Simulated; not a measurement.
**Worked example: self-consistent single point of a (100) slab of AgI (cut from a parent of space group no. 186; 8 atoms in the cell)**

Level of theory: PBE (plane waves, PAW).

Input as run:

Input:
```yaml
# AgI
crystal:
  lattice:
    - [4.565855, 0.000000, 0.000000]
    - [0.000000, 7.402440, 0.000000]
    - [0.000000, 0.000000, 19.379200]
  atoms:
    - { symbol: Ag, position_ang: [2.282927, 0.007254, 7.000000] }
    - { symbol: Ag, position_ang: [0.000000, 3.708474, 8.344800] }
    - { symbol: Ag, position_ang: [0.000000, 0.007254, 11.034400] }
    - { symbol: Ag, position_ang: [2.282927, 3.708474, 12.379200] }
    - { symbol: I, position_ang: [2.282927, 2.804933, 7.000000] }
    - { symbol: I, position_ang: [0.000000, 6.506153, 8.344800] }
    - { symbol: I, position_ang: [0.000000, 2.804933, 11.034400] }
    - { symbol: I, position_ang: [2.282927, 6.506153, 12.379200] }
basis:
  ecutwfc: 420.0 eV
kpoints:
  mp_grid: { grid: [3, 2, 1] }
hamiltonian:
  xc: pbe
  pseudopotentials: { kind: paw }
efield:
  axis: 3
  dipole_correction: true
scf:
  occupations: { method: cold, width: 0.272 eV }
output:
  forces: true
  eigenvalues: true
```

Log, with long lists cut:

```
WARN dft: RAYON_NUM_THREADS=1 ignored (pool sized by the plan → 1); use --threads N
Pseudopotentials: kind: paw
Pseudopotential: Ag, paw, valence charge 19
Pseudopotential: I, paw, valence charge 17
Crystal: 8 atoms, lattice volume = 654.987 Å³
Basis set: ecut = 420 eV, 12863 PW (Γ), exchange–correlation on 64×100×270 points (8 copies of the dense FFT grid, shifted against one another)
Bands: 87, of which v1, the nominal top of the filled ones, is band 72 counted from 1 (71 counted from 0)
Symmetry: 2 space group operations
k-points: 4 of 6
Initial density: superposition of atomic densities (neutral atoms: chi_scale 0, normalization atom), corrected by the library's trained network
Initial wavefunctions: pseudopotential atomic-orbital guess
Eigensolver: davidson
Functional: x = pbe(κ = 0.804, μ = 0.2195149727645171), c = pbe(β = 0.06672455060314922)
SCF iter   1: F=—  HF=-60415.092228 eV  |F-HF|=—  |Δ(HF+E_count)|=         —  Δρ=7.02e-4  dr2=4.58e-3  ethr=1.77e-3  p=0.000 e·Å  D=1.26e-13 V/Å  ΔV_dip=-0.00 eV  dr2_dipole=2.69e-9  V_vac-E_F(+/−)=4.20/4.20 eV  ⟨swp⟩=12.0  Hψ=1693  notcnv=0
all-band conjugate gradients solve this SCF's bands
efield: sawtooth ramp at fractional position 0.9500 (placed from the atoms, in the widest stretch of the axis that holds none …
preconditioner: auto → Resta (q_TF=auto, 2.120 Å⁻¹)
SCF iter   2: F=—  HF=-60415.098269 eV  |F-HF|=—  |Δ(HF+E_count)|=   6.04e-3  S|Δr|=   2.57e-5  Δρ=4.38e-4  dr2=1.53e-3  ethr=3.18e-6  p=-0.000 e·Å  D=-1.13e-5 V/Å  ΔV_dip=0.00 eV  dr2_dipole=4.42e-9  V_vac-E_F(+/−)=4.19/4.19 eV  ⟨swp⟩=3.0  Hψ=791  [...]
SCF iter   3: F=—  HF=-60415.098706 eV  |F-HF|=—  |Δ(HF+E_count)|=   4.31e-4  S|Δr|=   2.20e-4  Δρ=1.77e-4  dr2=2.76e-4  ethr=1.06e-6  p=-0.000 e·Å  D=-2.64e-9 V/Å  ΔV_dip=0.00 eV  dr2_dipole=3.66e-11  V_vac-E_F(+/−)=4.17/4.17 eV  ⟨swp⟩=2.0  Hψ=434  [...]
SCF iter   4: F=—  HF=-60415.098993 eV  |F-HF|=—  |Δ(HF+E_count)|=   2.89e-4  S|Δr|=   4.54e-5  Δρ=1.01e-4  dr2=7.29e-5  ethr=1.92e-7  p=-0.000 e·Å  D=-6.63e-7 V/Å  ΔV_dip=0.00 eV  dr2_dipole=3.93e-11  V_vac-E_F(+/−)=4.16/4.16 eV  ⟨swp⟩=2.0  Hψ=457  [...]
SCF iter   5: F=—  HF=-60415.098860 eV  |F-HF|=—  |Δ(HF+E_count)|=   1.34e-4  S|Δr|=   6.44e-5  Δρ=3.27e-5  dr2=7.80e-6  ethr=5.06e-8  p=0.000 e·Å  D=6.33e-7 V/Å  ΔV_dip=-0.00 eV  dr2_dipole=8.24e-12  V_vac-E_F(+/−)=4.16/4.16 eV  ⟨swp⟩=2.0  Hψ=459  [...]
SCF iter   6: F=—  HF=-60415.098869 eV  |F-HF|=—  |Δ(HF+E_count)|=   8.47e-6  S|Δr|=   9.81e-7  Δρ=1.63e-5  dr2=2.26e-6  ethr=5.42e-9  p=0.000 e·Å  D=3.60e-7 V/Å  ΔV_dip=-0.00 eV  dr2_dipole=6.21e-12  V_vac-E_F(+/−)=4.16/4.16 eV  ⟨swp⟩=2.0  Hψ=450  [...]
SCF iter   7: F=—  HF=-60415.098870 eV  |F-HF|=—  |Δ(HF+E_count)|=   7.42e-7  S|Δr|=   4.74e-6  Δρ=5.47e-6  dr2=2.63e-7  ethr=1.57e-9  p=-0.000 e·Å  D=-1.00e-7 V/Å  ΔV_dip=0.00 eV  dr2_dipole=1.34e-13  V_vac-E_F(+/−)=4.16/4.16 eV  ⟨swp⟩=2.0  Hψ=443  [...]
SCF iter   8: F=-60415.098870 eV  HF=-60415.098870 eV  |F-HF|=1.48e-8  |Δ(HF+E_count)|=   1.34e-8  S|Δr|=   7.55e-7  Δρ=1.64e-6  dr2=2.01e-8  ethr=6.94e-11  p=-0.000 e·Å  D=-1.01e-7 V/Å  ΔV_dip=0.00 eV  dr2_dipole=5.95e-13  V_vac-E_F(+/−)=4.16/4.16 [...]
Mixer restart at iter 8: flushing history
SCF iter   9: F=—  HF=-60415.098987 eV  |F-HF|=—  |Δ(HF+E_count)|=         —  Δρ=7.13e-7  dr2=3.45e-8  ethr=1.40e-11  p=0.000 e·Å  D=5.46e-8 V/Å  ΔV_dip=-0.00 eV  dr2_dipole=2.37e-13  V_vac-E_F(+/−)=4.21/4.21 eV  ⟨swp⟩=2.0  Hψ=559  notcnv=0
iter 10 met the thresholds in force, and the SCF goes on: an eigenvalue changes by 13.39 meV, over its tolerance of 10.00 meV (output.eigenvalues, Limitations)
SCF iter  10: F=-60415.098987 eV  HF=-60415.098987 eV  |F-HF|=1.48e-7  |Δ(HF+E_count)|=   1.69e-7  S|Δr|=   2.13e-9  Δρ=6.32e-7  dr2=5.64e-9  ethr=1.40e-11  p=-0.000 e·Å  D=-5.30e-8 V/Å  ΔV_dip=0.00 eV  dr2_dipole=1.44e-13  V_vac-E_F(+/−)=4.21/4.21 [...]
SCF iter  11: F=-60415.098987 eV  HF=-60415.098987 eV  |F-HF|=3.14e-8  |Δ(HF+E_count)|=   1.18e-7  S|Δr|=  5.34e-10  Δρ=4.23e-7  dr2=1.92e-9  ethr=3.92e-12  p=0.000 e·Å  D=3.13e-8 V/Å  ΔV_dip=-0.00 eV  dr2_dipole=6.84e-14  V_vac-E_F(+/−)=4.21/4.21 [...]
SCF 1 converged in 11 iterations: F = -60415.098987 eV  dr2 = 1.92e-9
SCF converged after 11 iterations
Stability not checked (fill_not_monotonic)
an eigenvalue changed by more than its tolerance at an iteration that met the thresholds in force, so the SCF went on 1 time …
Free energy (F): -60415.098987 eV
F+E_penalty+E_count: -60415.098987 eV  (lagrangian_ev)
Harris-Foulkes:  -60415.098987 eV  (|F-HF|=3.14e-8)
Internal energy: -60415.098987 eV  (E = F + TS)
E sigma→0 (E₀):  -60415.098987 eV
Fermi energy:    0.753894 eV
Smearing:        width narrowed from 0.2720 eV (input) to 0.1890 eV after iteration 8, whose occupations did not sum to the number of electrons (Fermi level in …
Step filling:    the computed levels leave a gap of 1.4873 eV = 7.9 smearing widths
Dipole field:    D = -0.000000 V/Å  (p = -0.000001 e·Å, saw-weighted, corrected)
Work function:   Φ+ = 4.2076 eV   Φ− = 4.2076 eV
Levels:          The Fermi level and band energies are counted from a zero that moves with the ramp; work functions are not
--- Per-component energies (eV) ---
  E_band       = -4102.079231
  E_kinetic    = 2867.285526
  E_local      = -89308.454098  (includes V_loc(G=0)·N_el)
  E_nonlocal   = -31.618404
  E_hartree    = 43572.957052
  E_xc         = -1244.829583
  E_vxc        = -1444.390781  (∫ρ·V_xc dr)
  E_paw        = -34884.959768  (= ΣΔE_a)
  E_vpaw       = -3330.830324  (= ΣTr[D̂ρ^β])
  E_aug_tail   = 0.001196  (compensation charges beyond the density's cutoff)
  E_efield     = 0.000000  (sawtooth field / dipole correction)
  E_vefield    = 0.000000  (∫n·V_field dr)
  E_ewald      = 18614.519091
  E_smearing   = 0.000000  (= −TS)
  E_closure    = 0.000000  (closes the sum)
  E_count      = -0.000000  (occupations off the electron count; not in F)
  Σ components = -60415.098987   (vs F -60415.098987, Δ=0.00e0)
--- Forces (eV/Å), atoms counted from 1 ---
  atom   1  Ag     0.00000000     0.25742194     0.30799543
  atom   2  Ag    -0.00000000    -0.11229824    -0.04156596
  atom   3  Ag    -0.00000000    -0.11229818     0.04156573
  atom   4  Ag     0.00000000     0.25742188    -0.30799536
  atom   5  I     -0.00000000    -0.09192065    -0.34166629
  atom   6  I     -0.00000000    -0.05320349    -0.30906135
  atom   7  I     -0.00000000    -0.05320374     0.30906152
  atom   8  I     -0.00000000    -0.09192066     0.34166630
  max |Σ_I F_I| component: 1.15e-6 eV/Å
--- Band table (eV) ---
  k-point 0: bands = ["-90.7685", "-90.7685", "-90.5795", "-90.5795", "-54.2996", "-54.2996", "-54.2891", "-54.2891", "-54.2775", "-54.2775", "-54.1040", "-54.1040", "-54.0949", "-54.0949", "-54.0894", "-54.0894", "-45.0531", "-45.0531", "-45.0519", [...]
  k-point 1: bands = ["-90.7685", "-90.7685", "-90.5795", "-90.5795", "-54.2996", "-54.2996", "-54.2891", "-54.2891", "-54.2775", "-54.2775", "-54.1040", "-54.1040", "-54.0949", "-54.0949", "-54.0894", "-54.0894", "-45.0531", "-45.0531", "-45.0519", [...]
  k-point 2: bands = ["-90.7685", "-90.7685", "-90.5795", "-90.5795", "-54.2996", "-54.2996", "-54.2892", "-54.2892", "-54.2775", "-54.2775", "-54.1040", "-54.1040", "-54.0949", "-54.0949", "-54.0895", "-54.0895", "-45.0531", "-45.0530", "-45.0520", [...]
  k-point 3: bands = ["-90.7685", "-90.7685", "-90.5795", "-90.5795", "-54.2996", "-54.2996", "-54.2892", "-54.2892", "-54.2775", "-54.2775", "-54.1040", "-54.1040", "-54.0949", "-54.0949", "-54.0895", "-54.0895", "-45.0531", "-45.0531", "-45.0520", [...]
```

The run converged in 11 iterations.

The starting cell comes from a database of computed structures (which also holds hypothetical and non-ambient phases and stackings), without a prior relaxation at this level. The slab is cut from that crystal, and its faces are unrelaxed. Its lattice was rescaled in the plane by a random factor within 2.5 % of one. Spin-orbit coupling is off. Spin polarisation is off, though cut faces can carry moments; a gap of a slab can lie between surface states.
